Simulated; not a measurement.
Start from AlAs in the zinc blende structure (space group F-43m, No. 216; a = 5.675 Å).

The other end (x = 1) is InAs in the zinc blende structure (space group F-43m, No. 216): 28.20 Å³/atom, gap zero.

The values are results of Kohn–Sham DFT with the PBEsol functional, run with PAW and 420 eV plane waves, no SOC, not measurements.

For the base:

- Valence-band top at Γ = 0.00, 0.00, 0.00 eV
- Band gap = 1.34 eV

Perturbation: a fraction x = 0.667 of the Al sites is given to In, ordered in a cell of 6 atoms (starting symmetry I-4m2) and fully relaxed.

Starting cell:

```
AlIn2As3
1.0
    0.00000    -2.97802    -2.97802
    0.00000    -2.97802     2.97802
   -8.93406     2.97802     0.00000
As Al In
3 1 2
Direct
  0.25000   0.75000   0.50000
  0.58333   0.08333   0.16667
  0.91667   0.41667   0.83333
  0.00000   0.00000   0.00000
  0.33333   0.33333   0.66667
  0.66667   0.66667   0.33333
```

### Question
What does the calculation give for the mixing energy, valence-band top at Γ, band gap and mean first-shell distances after the change?

### Answer
The mixing energy amounts to +0.01 eV/atom (to 0.01 eV only: unlike meshes or grids); the valence-band top at Γ (three highest levels, from the VBM) becomes 0.00, 0.00, -0.22 eV (base: 0.00, 0.00, 0.00 eV); the band gap drops by 1.077 eV to 0.27 eV; the mean first-shell distances amounts to Al–As 2.485 Å (end compound 2.457 Å), In–As 2.621 Å (end compound 2.636 Å).

Each cell is one ordered arrangement of few atoms, which overstates ordering effects compared with a random alloy. Stability against distortions was not tested. All final runs are without spin polarisation. The zero or small gap of AlIn2As3 and InAs can change with the level of theory.
